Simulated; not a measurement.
A periodic model of liquid or glassy (it is in mid-quench) Hf$_{18}$O$_{36}$Cu: The frame is taken from the quench, at a set temperature of 2392 K (mean kinetic temperature of the ramp that ends there 2493 K), run with the CHGNet potential and a short-range wall. O atoms were pushed apart under 1.9 Å during the dynamics, to hinder bonds among them. The volume is set by the preparation, not predicted. It is a model cell: composition and starting density were chosen by hand, and all elements were melted together. Levels lie close to the Fermi energy in this frame, and no moments were tried. The stretch lasted under a few ps.

```
CuHf18O36
1.0
    8.92138     0.00000     0.00000
    0.00000     8.92138     0.00000
    0.00000     0.00000     8.92138
Hf O Cu
18 36 1
Direct
  0.00895   0.35408   0.14752
  0.27207   0.09861   0.21177
  0.63200   0.92606   0.11068
  0.28403   0.73548   0.92565
  0.75862   0.59826   0.35503
  0.44901   0.46790   0.59862
  0.34820   0.72779   0.36710
  0.99019   0.02627   0.92412
  0.01351   0.71182   0.17636
  0.78085   0.15915   0.62452
  0.62417   0.25007   0.25358
  0.39405   0.07266   0.58869
  0.11815   0.39838   0.51137
  0.94047   0.52206   0.78727
  0.60878   0.79669   0.71027
  0.04240   0.82495   0.59525
  0.30980   0.31832   0.88684
  0.61983   0.46270   0.94053
  0.43181   0.56716   0.84190
  0.88548   0.36808   0.61996
  0.80912   0.15170   0.42222
  0.04997   0.12672   0.12931
  0.55567   0.32464   0.48186
  0.99890   0.08954   0.70763
  0.30586   0.51035   0.44537
  0.17365   0.46090   0.74079
  0.26723   0.99345   0.40234
  0.63066   0.58018   0.53414
  0.96053   0.63144   0.56425
  0.57426   0.36191   0.77335
  0.52278   0.07619   0.31404
  0.95107   0.31632   0.93625
  0.46291   0.83794   0.54786
  0.12625   0.79035   0.38147
  0.68455   0.50545   0.17197
  0.30345   0.28628   0.62449
  0.81741   0.78356   0.22959
  0.75541   0.12019   0.12369
  0.82923   0.90343   0.96474
  0.18490   0.27048   0.32062
  0.55752   0.08808   0.70605
  0.25797   0.94973   0.68934
  0.71014   0.61577   0.83178
  0.11440   0.85005   0.03719
  0.98949   0.51125   0.30729
  0.32244   0.11541   0.97533
  0.96631   0.57840   0.99900
  0.52938   0.76626   0.23563
  0.03669   0.79816   0.80738
  0.27328   0.64000   0.12488
  0.51508   0.84519   0.92816
  0.20142   0.38498   0.03791
  0.51001   0.31997   0.09498
  0.80572   0.89305   0.66241
  0.91067   0.02140   0.24678
```

Computed with PBE, scalar-relativistic without spin-orbit coupling (plane waves to 420 eV, PAW). Sampling: the zone centre alone; Fermi-Dirac width 0.1 eV; no spin polarisation, though the count of electrons is odd. One k-point is coarse where levels lie close to the Fermi energy, as here: forces can move by some tenths of an eV/Å on a denser mesh.

Question: What static pressure (without the ions' kinetic part) does the frame have on this sampling and cutoff?

Answer: 6.61 GPa

Question: Which atoms bear the largest forces, and how large is the r.m.s. force component?

Answer: Hf16 (6.10 eV/Å along [-0.09, 0.97, 0.23]), O41 (5.93 eV/Å along [0.91, -0.18, 0.36]), Hf12 (5.52 eV/Å along [-0.65, -0.05, -0.76]), Hf18 (5.07 eV/Å along [-0.09, 0.21, 0.97]), O30 (5.02 eV/Å along [-0.09, -0.83, -0.55]), O43 (4.64 eV/Å along [0.69, 0.54, -0.49]), O52 (4.54 eV/Å along [-0.47, 0.31, 0.83]), Hf11 (4.39 eV/Å along [0.50, 0.33, 0.80]). The r.m.s. component is 1.80 eV/Å.
